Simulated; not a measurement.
Wurtzite ZnTe (metastable phase), treated with PBE-D4 (plane waves, PAW).

Run with plane-wave cutoff 520 eV, 12×12×6 k mesh (along the axes of the cell as run), Fermi–Dirac smearing 0.01 eV, scalar-relativistic PAW data made under PBE.

On both sides of the equilibrium volume: at 27.630 Å³/atom the pressure is 1.04 GPa and the direct gap at Γ 1.408 eV; at 28.758 Å³/atom they are -0.93 GPa and 1.220 eV. The fitted bulk modulus is 49.0 GPa.

Work out the volume deformation potential of this gap and its pressure coefficient, in two ways.

a_V = dE_g/d ln V = (1.220 − 1.408)/ln(28.758/27.630) = -4.70 eV. Since dP = −B d ln V, dE_g/dP = −a_V/B = 96 meV/GPa. Straight from the pressures: (1.408 − 1.220)/(1.04 − (-0.93)) = 95 meV/GPa. At this level and over this range the gap at Γ widens under pressure.

Spin–orbit coupling is not included; with these elements it can move the gap by several tenths of an eV or more.

Note: the bulk modulus comes from volumes at which shape and atoms were relaxed.
